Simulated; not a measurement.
The structure below was relaxed with PBE, scalar-relativistic without spin-orbit coupling, at P = 18 GPa.

Space group Im-3m (No. 229); a = b = c = 3.097 Å, α = β = γ = 90.00°

```
atom  site  symmetry       x       y       z
----  ----  --------  ------  ------  ------
Mo      2a      m-3m  0.0000  0.0000  0.0000
```

### Question
Write out a cell with all atoms.

### Answer
```cif
data_Mo2
_chemical_formula_sum 'Mo2'
_space_group_name_H-M_alt 'P 1'
_space_group_IT_number 1
_cell_length_a 3.09715
_cell_length_b 3.09715
_cell_length_c 3.09715
_cell_angle_alpha 90.000
_cell_angle_beta 90.000
_cell_angle_gamma 90.000
loop_
_space_group_symop_operation_xyz
  'x, y, z'
loop_
_atom_site_label
_atom_site_type_symbol
_atom_site_fract_x
_atom_site_fract_y
_atom_site_fract_z
_atom_site_occupancy
Mo1 Mo 0.00000 0.00000 0.00000 1
Mo2 Mo 0.50000 0.50000 0.50000 1
```
This is the conventional cell.

Relaxations keep the symmetry of their start, so a distortion to a lower symmetry or another phase is not found. Real molybdenum is still body-centred cubic at this pressure.
